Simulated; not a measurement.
**Carrier properties of CdS under load (space group Imm2)**

Here is the system:

```
CdS
1.0
   -0.05510     2.85515     2.99329
    2.85515    -0.05510     2.99329
    2.80005     2.80005     0.00000
Cd S
1 1
Direct
  0.99581   0.99581   0.00419
  0.25419   0.25419   0.24581
```

All values below come from PBEsol with spin-orbit coupling, rigid bands (plane waves, PAW). Condition of this run: uniaxial stress along [110] of 2 GPa (compression positive) (the target of the relaxation). Cell: cell and atoms relaxed with PBEsol, then loaded as said.

- band gap = 0.89 eV
- electron conductivity mass (300 K, dilute) = 0.124 (x), 0.124 (y), 0.133 (z) mₑ
- hole conductivity mass (300 K, dilute) = 0.41 (x), 0.41 (y), 0.90 (z) mₑ; x and y are not principal axes under this load, and holes conduct far better along [110] than along [1-10]
- effective density of states N_c (300 K) = 1.1e18 cm⁻³
- effective density of states N_v (300 K) = 2.0e19 cm⁻³
- density-of-states mass, electrons = 0.124 mₑ
- density-of-states mass, holes = 0.87 mₑ
- Seebeck coefficient, n-type 1e19 cm⁻³, 300 K = -79 μV/K
- best n-type power factor at 300 K for τ = 10 fs (best of x, y and z; densities from 1e16 to 1e21 cm⁻³ tried, whether or not they can be reached) = 1.35 μW/(cm·K²) at 3e18 cm⁻³
- Seebeck coefficient, p-type 1e19 cm⁻³, 300 K = 288 μV/K

Rigid bands; masses and Seebeck coefficients take one relaxation time τ for all states and one kind of carrier; polarons and phonon drag are left out.

This is zinc-blende CdS, whose symmetry the load lowers to Imm2. The form stable at room temperature and pressure is wurtzite (space group No. 186).
